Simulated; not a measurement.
Phonon-limited transport in metals: compounds that share space group Im-3m and stoichiometry, PBEsol, DFPT electron-phonon coupling, linearised Boltzmann equation; geometry: relaxed with this functional, without spin-orbit coupling.

| Compound | volume per atom (Å³) | resistivity at 300 K | electron-phonon coupling λ | logarithmic mean phonon energy |
|---|---|---|---|---|
| W | 15.7 | 5.1 μΩ·cm | 0.30 | 19.2 meV |
| Nb | 17.5 | 16.7 μΩ·cm | ? | 11.6 meV |
| Mo | 15.3 | 5.4 μΩ·cm | ? | 23 meV |
| Ta | 17.7 | 12.6 μΩ·cm | 0.94 | 12.6 meV |
| V | 13.0 | ? | 1.54 | ? |

Problem. Fill in the missing entries.

Solution. 
- Nb, electron-phonon coupling λ: 1.42
- Mo, electron-phonon coupling λ: 0.43
- V, resistivity at 300 K: 24 μΩ·cm
- V, logarithmic mean phonon energy: 16.7 meV

Metals; harmonic phonons alone scatter; means over directions. Halving the electron mesh moves these values by up to 9 %; q meshes are mostly untested. Some of the runs warned that the eigensolver left states short of its tolerance. Spin-orbit coupling is left out.

Treated as nonmagnetic (a ferromagnetic start lost its moment, other orders weren't tried): V (Im-3m). The missing spin-orbit coupling matters most for Ta (Im-3m), W (Im-3m).
